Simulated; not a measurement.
**Hypothetical rock salt ZnS under a change: strain tensor (xx, yy, zz, yz, xz, xy) = (+0.28, −0.03, +1.09, −0.09, −0.29, −1.18) %**

Start from ZnS in the rock salt structure (space group Fm-3m, No. 225; a = 5.018 Å; a hypothetical phase, not in the database extracts checked; relaxed with 0.1 eV smearing). Axes: x, y, z lie along the cube axes.

The change: the symmetric strain tensor [0.0028 -0.0118 -0.0029; -0.0118 -0.0003 -0.0009; -0.0029 -0.0009 0.0109], atoms relaxed at fixed cell.

Level of theory: PBEsol (PAW; 420 eV plane waves; no SOC). Γ-centred 20×20×20 mesh, Fermi–Dirac width 0.1 eV.

```json
[
 {"quantity": "space group", "base": "Fm-3m (No. 225)", "changed": "P-1 (No. 2)", "shift": "–"},
 {"quantity": "shortest interatomic distance", "base": "2.509 Å", "changed": "2.508 Å", "shift": "-0.001 Å"},
 {"quantity": "energy relative to the base (free energy F)", "base": "0 meV/atom", "changed": "+2.7 meV/atom", "shift": "+2.7 meV/atom"},
 {"quantity": "pressure (mean of the normal stresses, compression positive)", "base": "0.0 GPa", "changed": "-1.2 GPa", "shift": "-1.2 GPa"},
 {"quantity": "band gap", "base": "zero", "changed": "zero", "shift": "–"},
 {"quantity": "stress (xx, yy, zz, yz, xz, xy; compression positive)", "base": "–", "changed": "(-1.1, -0.8, -1.8, 0.1, 0.3, 1.3) GPa", "shift": "–"}
]
```

Stability against distortions was not tested. The base started in Pnma and relaxed to Fm-3m at this level. All final runs are without spin polarisation. The zero or small gap of ZnS can change with the level of theory.
